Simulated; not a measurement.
The structure below was relaxed with the program, PBEsol, PAW, cutoff 420 eV, no spin-orbit coupling, at P = −1 GPa.

```
CELL_PARAMETERS angstrom
      0.00000     3.24685     3.24685
      3.24685     0.00000     3.24685
      3.24685     3.24685     0.00000
ATOMIC_POSITIONS crystal
  Te 0.00000 0.00000 0.00000
  Pb 0.50000 0.50000 0.50000
```

Task: Find the space group and the Wyckoff positions.

Result: Space group Fm-3m (No. 225); a = b = c = 6.494 Å, α = β = γ = 90.00°

```csv
atom,site,symmetry,x,y,z
Te,4a,m-3m,0.0000,0.0000,0.0000
Pb,4b,m-3m,0.5000,0.5000,0.5000
```

Relaxations keep the symmetry of their start, so a distortion to a lower symmetry or another phase is not found.
